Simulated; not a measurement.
Levels about the gap of amorphous Ge₂₄S₄₈ (72 atoms in a cell of 1980 Å³, 2.75 g/cm³; zone centre alone, so wide bands show as single levels with stretches between that a denser mesh fills), at the geometry that PBE relaxed, where it gives 0.8 GPa on a denser mesh. The participation number counts the atoms over which a state spreads; weights are charges in smoothed Voronoi cells. The levels come from a single point, so bond lengths are those of that geometry. Method of the levels: r2SCAN, scalar-relativistic without spin-orbit coupling. Sampling: the zone centre alone; Fermi-Dirac width 0.05 eV; no spin polarisation.

A CHGNet melt-quench gave the starting glass, which DFT then relaxed. The hot cell started wider than the set density and was brought back towards it in steps. It is the lowest in DFT energy of 4 quenches. It is a model cell: composition and starting density were chosen by hand, and all elements were melted together. No dispersion term was used. Its density started from a set value of 2.75 and ended at 2.75 g/cm³. Cooling (nominally 86 K/ps over its main leg) ran many orders faster than in experiment, which tends to leave more defects and strain. One small periodic cell is one sample of the glass; other quenches scatter about these values. The volume was held where the preparation left it and the shape relaxed, at a PBE pressure of 0.8 GPa. Stress components on the final sampling reach 0.8 GPa.

```json
[
 {"E - E(highest filled), eV": "-0.41", "filling": "filled", "participation number": "16.8", "largest on": "Ge, 3 neighbours", "weight S": "0.75", "weight Ge": "0.25"},
 {"E - E(highest filled), eV": "-0.38", "filling": "filled", "participation number": "14.4", "largest on": "S, 2 neighbours", "weight S": "0.79", "weight Ge": "0.21"},
 {"E - E(highest filled), eV": "-0.34", "filling": "filled", "participation number": "18.2", "largest on": "S, 2 neighbours", "weight S": "0.80", "weight Ge": "0.20"},
 {"E - E(highest filled), eV": "-0.32", "filling": "filled", "participation number": "11.5", "largest on": "S, 2 neighbours", "weight S": "0.83", "weight Ge": "0.17"},
 {"E - E(highest filled), eV": "-0.25", "filling": "filled", "participation number": "14.4", "largest on": "S, 2 neighbours", "weight S": "0.78", "weight Ge": "0.22"},
 {"E - E(highest filled), eV": "-0.15", "filling": "filled", "participation number": "4.9", "largest on": "S, 2 neighbours", "weight S": "0.89", "weight Ge": "0.11"},
 {"E - E(highest filled), eV": "0.00", "filling": "filled", "participation number": "9.5", "largest on": "Ge, 3 neighbours", "weight S": "0.68", "weight Ge": "0.32"},
 {"E - E(highest filled), eV": "1.38", "filling": "empty", "participation number": "14.8", "largest on": "S, 3 neighbours", "weight S": "0.68", "weight Ge": "0.32"},
 {"E - E(highest filled), eV": "1.50", "filling": "empty", "participation number": "19.3", "largest on": "Ge, 4 neighbours", "weight S": "0.67", "weight Ge": "0.33"},
 {"E - E(highest filled), eV": "1.62", "filling": "empty", "participation number": "17.6", "largest on": "S, 2 neighbours", "weight S": "0.69", "weight Ge": "0.31"},
 {"E - E(highest filled), eV": "1.69", "filling": "empty", "participation number": "28.5", "largest on": "Ge, 4 neighbours", "weight S": "0.67", "weight Ge": "0.33"},
 {"E - E(highest filled), eV": "1.77", "filling": "empty", "participation number": "32.4", "largest on": "S, 3 neighbours", "weight S": "0.68", "weight Ge": "0.32"},
 {"E - E(highest filled), eV": "1.89", "filling": "empty", "participation number": "46.8", "largest on": "Ge, 4 neighbours", "weight S": "0.63", "weight Ge": "0.37"},
 {"E - E(highest filled), eV": "1.95", "filling": "empty", "participation number": "40.6", "largest on": "Ge, 4 neighbours", "weight S": "0.67", "weight Ge": "0.33"}
]
```

Most localised among these is the filled level at -0.15 eV, on a S atom, which has 2 neighbours (Ge 2.20 Å, Ge 2.51 Å).
